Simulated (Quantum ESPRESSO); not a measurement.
A user runs Quantum ESPRESSO on Al2GaN3 (Cm, 12 atoms in the cell) and asks whether the run is sound. The aim is a self-consistent single point with DFT, PBEsol, plane waves, PseudoDojo standard norm-conserving (PBESOL) pseudopotentials.

This input was run:

```fortran
&CONTROL
   calculation = 'scf',
   prefix = 'scf',
   outdir = './work',
   pseudo_dir = './',
   tprnfor = .true.,
   tstress = .true.,
/
&SYSTEM
   ibrav = 0,
   nat = 12,
   ntyp = 3,
   ecutwfc = 42,
   occupations = 'fixed',
   nbnd = 38,
/
&ELECTRONS
   conv_thr = 1.0e-11,
/
ATOMIC_SPECIES
Al    26.9815  Al.upf
Ga    69.7230  Ga.upf
N     14.0070  N.upf
ATOMIC_POSITIONS {crystal}
Al    0.944100000    0.944100000    0.389290000
Al    0.888930000    0.888930000    0.776640000
Al    0.222930000    0.222930000    0.444400000
Al    0.554060000    0.554060000    0.113310000
Ga    0.277350000    0.277350000    0.057820000
Ga    0.609570000    0.609570000    0.721650000
N     0.147430000    0.147430000    0.185190000
N     0.481340000    0.481340000    0.852870000
N     0.818240000    0.818240000    0.514900000
N     0.764790000    0.764790000    0.901250000
N     0.095040000    0.095040000    0.563690000
N     0.431570000    0.431570000    0.243790000
K_POINTS {automatic}
5 5 2  0 0 0
CELL_PARAMETERS {angstrom}
   5.744017000    -1.567333000     0.000000000
   5.744017000     1.567333000     0.000000000
  -1.897618000     0.000000000     7.173577000
```

Log, with long lists cut:

```
     Message from routine setup:
     using ibrav=0 with symmetry is DISCOURAGED, use correct ibrav instead
     G-vector sticks info
     --------------------
     sticks:   dense  smooth     PW     G-vecs:    dense   smooth      PW
   [... lines left out ...]
         6        Ga     tau(   6) = (   0.9461426   0.0000000   0.8694661  )
         7        N      tau(   7) = (   0.2254381   0.0000000   0.2231226  )
         8        N      tau(   8) = (   0.6569064   0.0000000   1.0275640  )
         9        N      tau(   9) = (   1.4146570   0.0000000   0.6203673  )
        10        N      tau(  10) = (   1.1883928   0.0000000   1.0858537  )
        11        N      tau(  11) = (   0.0037209   0.0000000   0.6791510  )
        12        N      tau(  12) = (   0.7549985   0.0000000   0.2937257  )

     number of k points=    18
                       cart. coord. in units 2pi/alat
        k(    1) = (   0.0000000   0.0000000   0.0000000), wk =   0.0400000
        k(    2) = (   0.0000000   0.0000000  -0.4149961), wk =   0.0400000
        k(    3) = (   0.1036559   0.3798818   0.0274200), wk =   0.1600000
   [... 15 lines left out ...]

     Dense  grid:    32037 G-vectors     FFT dimensions: (  48,  48,  60)

     Initial potential from superposition of free atoms

     starting charge      67.9857, renormalised to      68.0000

     negative rho (up, down):  8.345E-06 0.000E+00
     Self-consistent Calculation

     iteration #  1     ecut=    42.00 Ry     beta= 0.70

     total energy              =    -443.47108665 Ry
     estimated scf accuracy    <       3.59278269 Ry

     iteration #  2     ecut=    42.00 Ry     beta= 0.70

     total energy              =    -444.49223476 Ry
     estimated scf accuracy    <       2.13505194 Ry

     iteration #  3     ecut=    42.00 Ry     beta= 0.70

     total energy              =    -444.85203713 Ry
     estimated scf accuracy    <       0.05275077 Ry

   [... 11 blocks of this kind left out ...]

     iteration # 15     ecut=    42.00 Ry     beta= 0.70

     total energy              =    -444.88612611 Ry
     estimated scf accuracy    <          1.1E-11 Ry

     iteration # 16     ecut=    42.00 Ry     beta= 0.70
     End of self-consistent calculation

     highest occupied, lowest unoccupied level (ev):     8.3684   11.4944

!    total energy              =    -444.88612611 Ry
     estimated scf accuracy    <          8.6E-13 Ry

     convergence has been achieved in  16 iterations

     Forces acting on atoms (cartesian axes, Ry/au):

     atom    1 type  1   force =    -0.00269090    0.00000000    0.00000418
     atom    2 type  1   force =     0.00203171    0.00000000   -0.00210632
     atom    3 type  1   force =     0.00298406    0.00000000    0.00065577
     atom    4 type  1   force =     0.00106212    0.00000000   -0.00135429
     atom    5 type  2   force =    -0.00367164    0.00000000    0.00098333
   [... lines left out ...]

     Total force =     0.009326     Total SCF correction =     0.000004

          total   stress  (Ry/bohr**3)                   (kbar)     P=    -2994.59
  -0.02037965   0.00000000   0.00001321        -2997.95        0.00        1.94
  -0.00000000  -0.02028336   0.00000000           -0.00    -2983.79        0.00
   0.00001321   0.00000000  -0.02040747            1.94        0.00    -3002.04

   JOB DONE.
```

**Question.** Can these results be used? Check the input.

**Answer.** The run is not sound. The fault is an energy in the wrong unit. A bare number is read in the key's own unit, and eV, Ry (13.6 eV) and Ha (27.2 eV) lie far apart, so the setting ends up far from the one that was meant. To fix it, convert the value to the unit that the key expects. The run converged in 16 iterations without an error; against the sound input the free energy goes up by 4.70 eV/atom, the pressure goes from 0.12 to -299.5 GPa, the largest force goes from 0.164 to 0.115 eV/Å and the gap on the mesh goes from 3.273 to 3.126 eV.

An input that runs soundly differs in these lines (not the only fix; some lines may just follow from the change or write a value another way):
```diff
-   ecutwfc = 42,
+   ecutwfc = 85,
```

With that input, the run converged in 17 iterations: free energy E − TS -6109.4411 eV; top of the valence band (on the code's own zero) 8.25 eV; gap on the k-point mesh 3.27 eV; pressure 0.12 GPa; largest force (vector length) 0.164 eV/Å (DFT, PBEsol, plane waves, PseudoDojo standard norm-conserving (PBESOL) pseudopotentials).

On the sound input: the starting cell comes from a database of computed structures (which also holds hypothetical and non-ambient phases and stackings), without a prior relaxation at this level. Its lattice was rescaled by a random factor within 2.5 % of one.
